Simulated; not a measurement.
Consider HgTe in the zinc blende structure (space group F-43m, No. 216; a = 6.573 Å). Axes: x, y, z lie along the cube axes.

All numbers come from r2SCAN (PAW, scalar-relativistic without spin-orbit coupling).

For the base:

| Item | Value |
|---|---|
| Pressure | 0.0 GPa |
| Shortest interatomic distance | 284.6 pm |

Modification: uniaxial strain ε_zz = −1.50 %, all other strain components held at zero; the atoms relax in the strained cell.

Question: Predict the new valley order.

Answer: The valley order (the lowest conduction-band minima on the path, energy above the VBM, named in the base's zone) is Γ 0.05 eV; L 0.97 eV (all four L valleys stay equivalent under this strain).

Question: What happens to the pressure?

Answer: The pressure (mean of the normal stresses, compression positive) goes from zero to 0.6 GPa.

Question: How does this affect the shortest interatomic distance?

Answer: The shortest interatomic distance drops by 1.4 pm (284.6 pm → 283.2 pm).

Question: How does this affect the energy relative to the base?

Answer: The energy goes up by 1.3 meV/atom.

Spin-orbit coupling, missing from the scalar runs, can matter with Hg and Te. Whether these cells are dynamically stable was not tested. The final runs are not spin-polarised. The base has no gap in these runs: its filled and empty bands touch at Γ. The strain splits them there by only about the width of the smearing (0.05 eV).
